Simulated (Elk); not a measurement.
Worked example: self-consistent single point of Al (Fm-3m, 1 atom in the cell) in Elk.

Computed with LDA (PW92), all-electron FP-LAPW, Elk's shipped species files, APW+lo basis with extra local orbitals in Elk.

```
CELL_PARAMETERS angstrom
      0.00000     2.06187     2.06187
      2.06187     0.00000     2.06187
      2.06187     2.06187     0.00000
ATOMIC_POSITIONS crystal
  Al 0.00000 0.00000 0.00000
```

Reference input (self-consistent single point, DFT, PBE, all-electron FP-LAPW, Elk's shipped species files, APW+lo basis with extra local orbitals): xctype = 20; rgkmax = 7.5; stype = 0; swidth = 0.00183747 Ha; ngridk = 11 11 11; gmaxvr = 16 1/bohr; nxlo = 2; lorbcnd = true; lmaxi = 2; maxscl = 100. This run's input differs from it in these lines:

```diff
@@ -2,5 +2,2 @@
   0
-
-xctype
-  20
```

The program printed (abridged):

```
│ Self-consistent loop started │
│ Loop number : 1 │
 total energy                :     -242.052608160
│ Loop number : 2 │
 total energy                :     -242.053420802
RMS change in Kohn-Sham potential (target) :   0.2293162927E-01 (  0.1000000000E-05)
Absolute change in total energy (target)   :   0.8126420314E-03 (  0.1000000000E-03)
│ Loop number : 3 │
 total energy                :     -242.052325155
RMS change in Kohn-Sham potential (target) :   0.2177878465E-01 (  0.1000000000E-05)
Absolute change in total energy (target)   :   0.8924872620E-03 (  0.1000000000E-03)
│ Loop number : 4 │
   [... lines left out ...]
Absolute change in total energy (target)   :   0.7832453419E-03 (  0.1000000000E-03)
│ Loop number : 11 │
 total energy                :     -241.918376952
RMS change in Kohn-Sham potential (target) :   0.2800765323E-06 (  0.1000000000E-05)
Absolute change in total energy (target)   :   0.2008234118E-03 (  0.1000000000E-03)
│ Loop number : 12 │
 total energy                :     -241.918376622
RMS change in Kohn-Sham potential (target) :   0.1230067198E-06 (  0.1000000000E-05)
Absolute change in total energy (target)   :   0.5053556779E-04 (  0.1000000000E-03)
Convergence targets achieved

│ Loop number : 13 │

Energies :
 Fermi                       :     0.245757470730
 total energy                :     -241.918376440

Density of states at Fermi energy :    32.65275637
 (states/Hartree/unit cell)

Estimated indirect band gap :   0.8993553604E-02
 from k-point     45 to k-point     33
Estimated direct band gap   :   0.4464025428E-01
 at k-point     56

Charges :
 core                        :    4.000000000
 valence                     :    9.000000000
 interstitial                :    1.814554616
 muffin-tins (core leakage)
  species :    1 (Al)
   atom    1                 :    11.18544538     (  0.4940037391E-03)
 total in muffin-tins        :    11.18544538
 total calculated charge     :    12.99039368
 total charge                :    13.00000000
 error                       :   0.9606317381E-02

│ Self-consistent loop stopped │
```

The run converged in 13 iterations. The count includes the last loop, which Elk runs after its targets are met. 

The starting cell comes from a database of computed structures (which also holds hypothetical and non-ambient phases and stackings), without a prior relaxation at this level. Its lattice was rescaled by a random factor within 2.5 % of one. Values depend on the basis (sphere radii, cutoffs, local orbitals), which need not be converged. The log's line on a gap gives a spacing of levels on this mesh, which the program prints for metals too. Its density of states at the Fermi energy is far too high for aluminium, a nearly-free-electron metal: with smearing this narrow, the 11 × 11 × 11 mesh is too coarse for that value.
